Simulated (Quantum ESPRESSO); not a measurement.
Worked example: self-consistent single point of a sheet of ZrSe2 (3 atoms in the cell) in Quantum ESPRESSO.

Method of the run: PBE+U, SSSP 1.1.2 efficiency (PBE) pseudopotentials (plane waves; Quantum ESPRESSO 7.5).

```
CELL_PARAMETERS angstrom
      3.73673     0.00000     0.00000
     -1.86837     3.23611     0.00000
      0.00000     0.00000    17.09987
ATOMIC_POSITIONS crystal
  Zr 0.00000 0.00000 0.50000
  Se 0.33333 0.66667 0.59064
  Se 0.66667 0.33333 0.40936
```

Reference input (self-consistent single point, DFT, PBE, plane waves, SSSP 1.1.2 efficiency (PBE) pseudopotentials): ecutwfc = 40 Ry; ecutrho = 320 Ry; occupations = smearing; smearing = gaussian; degauss = 0.0099958 Ry; potentials = {Zr: Zr_pbe_v1.uspp.F.UPF, Se: Se_pbe_v1.uspp.F.UPF}; K_POINTS = automatic 7 7 1 0 0 0; conv_thr = 1e-10 Ry; mixing_beta = 0.5. This run's input differs from it in these lines:

```diff
@@ -34,2 +34,4 @@
 7 7 1  0 0 0
+HUBBARD {ortho-atomic}
+U Zr-4d 6
```

The program printed (abridged):

```
     Self-consistent Calculation

     iteration #  1     ecut=    40.00 Ry     beta= 0.50

---- Real-time Memory Report at c_bands before calling an iterative solver
           482 MiB given to the printing process from OS
            91 MiB allocation reported by mallinfo(arena+hblkhd)
------------------

     =================== HUBBARD OCCUPATIONS ===================
     ------------------------ ATOM    1 ------------------------
     Tr[ns(  1)] =   1.78637
     eigenvalues:
       0.112  0.117  0.117  0.274  0.274

     Number of occupied Hubbard levels =    1.7864

     negative rho (up, down):  6.325E-02 0.000E+00

   [... lines left out ...]

     iteration # 13     ecut=    40.00 Ry     beta= 0.50

---- Real-time Memory Report at c_bands before calling an iterative solver
           537 MiB given to the printing process from OS
           158 MiB allocation reported by mallinfo(arena+hblkhd)
------------------

     =================== HUBBARD OCCUPATIONS ===================
     ------------------------ ATOM    1 ------------------------
     Tr[ns(  1)] =   2.40796
     eigenvalues:
       0.122  0.130  0.130  0.411  0.411

     Number of occupied Hubbard levels =    2.4080

     negative rho (up, down):  6.526E-02 0.000E+00

     HUBBARD ENERGY =    0.3607  (Ry)
     End of self-consistent calculation

     the Fermi energy is     0.0974 ev

!    total energy              =    -186.25598968 Ry
     estimated scf accuracy    <          5.2E-11 Ry
     smearing contrib. (-TS)   =      -0.00000000 Ry
     internal energy E=F+TS    =    -186.25598968 Ry

     Hubbard energy            =       0.36068210 Ry

     convergence has been achieved in  13 iterations

     negative rho (up, down):  6.526E-02 0.000E+00

     Forces acting on atoms (cartesian axes, Ry/au):

     atom    1 type  1   force =     0.00000000   -0.00000000    0.00000000
     atom    2 type  2   force =     0.00000000   -0.00000000    0.04555508
     atom    3 type  2   force =     0.00000000    0.00000000   -0.04555508

     Total force =     0.064425     Total SCF correction =     0.000008

     negative rho (up, down):  6.526E-02 0.000E+00
          total   stress  (Ry/bohr**3)                   (kbar)     P=       37.67
   0.00028903   0.00000000   0.00000000           42.52        0.00        0.00
   0.00000000   0.00028903   0.00000000            0.00       42.52        0.00
   0.00000000   0.00000000   0.00019017            0.00        0.00       27.97

   JOB DONE.
```

The run converged in 13 iterations. Against the reference run the largest force goes from 0.631 to 1.171 eV/Å and the gap on the mesh goes from 0.485 to 1.686 eV.

The starting cell was generated: these elements placed on a structure prototype, without a prior relaxation; it need not be a known phase or ordering of this composition. Its lattice was rescaled in the plane by a random factor within 2.5 % of one. Spin polarisation is off. The U value is a test value, applied to a 4d shell that is formally empty (Zr⁴⁺). With this U the largest force in this geometry exceeds 1 eV/Å; without it, it doesn't.

Cost on one core of a shared machine: roughly 40 s.
